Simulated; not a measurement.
**Worked sum: formation energy of the neutral Ti_i + 2 V_Si in Si (diamond, Fd-3m)**

We look at the formation energy of the neutral Ti_i + 2 V_Si in Si (diamond, Fd-3m). Reaction: Ti (hcp) + 62 Si (diamond) → cell A.

A: a supercell of 64 sites of Si (diamond, Fd-3m) with two neighbouring empty Si sites, each with 3 Si neighbours left; Ti off the lattice sites (6 Si at 2.65–2.80 Å); the closest two of these centres are 1.2 Å apart, the farthest 2.4 Å; spin state with PBE: run without spin.

The program with PAW potentials; structures come from PBE relaxations, nuclei static, no net charge. The program runs with its default PAW set. Other levels take these structures. The lattices are those relaxed with PBE, so at other levels the solids can be strained. Larger cells are relaxed from a start prepared with the learned potential CHGNet till forces fall under 0.03 eV/Å, which some starts already meet. A dispersion term (D3(BJ), or D4 for r2SCAN) was computed beside these levels and is taken off wherever the name lacks it. The PAW files were made for PBE and serve at the other functionals too. Space groups of crystals are read within 0.01 Å. The cell is small for this defect complex, so its periodic images still interact and the energy is not that of the isolated defect.

Total energies of the cells in eV, at zero smearing width. They compare only within one column; the weights balance every element.

| cell | atoms | weight | r2SCAN |
|---|---|---|---|
| A: Si:Ti_i + 2 V_Si | 63 | +1 | -42122.61554 |
| Ti (hcp) | 2 | −1/2 | -5008.73695 |
| Si (diamond) | 64 | −31/32 | -40900.05066 |

r2SCAN: (-42122.61554) − 1/2 × (-5008.73695) − 31/32 × (-40900.05066) = 3.677 eV.
